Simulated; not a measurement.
Start of a relaxation of (PbTe)6/(SnTe)6 rock salt (001) superlattice on PbTe:

```
CELL_PARAMETERS angstrom
      4.64529     0.00000     0.00000
      0.00000     4.64529     0.00000
      0.00000     0.00000    38.64618
ATOMIC_POSITIONS crystal
  Pb 0.00000 0.00000 0.00000
  Te 0.50000 0.50000 0.00000
  Pb 0.50000 0.50000 0.08499
  Te 0.00000 0.00000 0.08499
  Pb 0.00000 0.00000 0.16997
  Te 0.50000 0.50000 0.16997
  Pb 0.50000 0.50000 0.25496
  Te 0.00000 0.00000 0.25496
  Pb 0.00000 0.00000 0.33994
  Te 0.50000 0.50000 0.33994
  Pb 0.50000 0.50000 0.42493
  Te 0.00000 0.00000 0.42493
  Sn 0.00000 0.00000 0.50826
  Te 0.50000 0.50000 0.50826
  Sn 0.50000 0.50000 0.58994
  Te 0.00000 0.00000 0.58994
  Sn 0.00000 0.00000 0.67162
  Te 0.50000 0.50000 0.67162
  Sn 0.50000 0.50000 0.75330
  Te 0.00000 0.00000 0.75330
  Sn 0.00000 0.00000 0.83499
  Te 0.50000 0.50000 0.83499
  Sn 0.50000 0.50000 0.91667
  Te 0.00000 0.00000 0.91667
```

All values below come from PBE (plane waves to 420 eV, PAW). Scalar-relativistic, without spin–orbit coupling. Its k-point mesh 7×7×1, Fermi–Dirac width 0.01 eV.

Held fixed: cell quantities a, b, angles; free forces relaxed under 0.02 eV/Å.

What does it relax into, and how much energy is released?

The energy falls by 0.027 eV, and the end has space group P4/nmm, which the start had and the run cannot lower.

```
CELL_PARAMETERS angstrom
      4.64529     0.00000     0.00000
      0.00000     4.64529     0.00000
      0.00000     0.00000    38.91065
ATOMIC_POSITIONS crystal
  Pb 0.00000 0.00000 0.00174
  Te 0.50000 0.50000 0.00086
  Pb 0.50000 0.50000 0.08572
  Te 0.00000 0.00000 0.08608
  Pb 0.00000 0.00000 0.17038
  Te 0.50000 0.50000 0.17009
  Pb 0.50000 0.50000 0.25455
  Te 0.00000 0.00000 0.25483
  Pb 0.00000 0.00000 0.33921
  Te 0.50000 0.50000 0.33885
  Pb 0.50000 0.50000 0.42319
  Te 0.00000 0.00000 0.42407
  Sn 0.00000 0.00000 0.50675
  Te 0.50000 0.50000 0.50729
  Sn 0.50000 0.50000 0.58912
  Te 0.00000 0.00000 0.58894
  Sn 0.00000 0.00000 0.67132
  Te 0.50000 0.50000 0.67144
  Sn 0.50000 0.50000 0.75360
  Te 0.00000 0.00000 0.75348
  Sn 0.00000 0.00000 0.83581
  Te 0.50000 0.50000 0.83599
  Sn 0.50000 0.50000 0.91818
  Te 0.00000 0.00000 0.91763
```
